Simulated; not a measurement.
A calculation on L1₂ (Cu3Au-type) Pt3Co returned lattice constant a 3.830 Å, bulk modulus 265 GPa, formation enthalpy -0.049 eV/atom, magnetic moment on the Co site 1.92 μB.

### Question
Which level of theory produced these numbers?
A) LDA
B) PBEsol
C) HSE06
D) r²SCANh

### Answer
B, PBEsol

The others give: LDA 3.801 Å, 288 GPa, -0.036 eV/atom, 1.80 μB; r²SCANh 3.871 Å, 244 GPa, -0.290 eV/atom, 2.41 μB; HSE06 3.880 Å, 230 GPa, -0.390 eV/atom, 2.49 μB.

Unless a cell is named, each level is at its own relaxed cell (HSE06 14.60, LDA 13.73, PBEsol 14.05, r²SCANh 14.50 Å³/atom).

Spin-polarised runs: LDA (parallel moments), r²SCANh (parallel moments), HSE06 (parallel moments), PBEsol (parallel moments).

The program's density-functional and Hartree–Fock values are scalar-relativistic unless marked +SOC, with PAW data made under PBE.
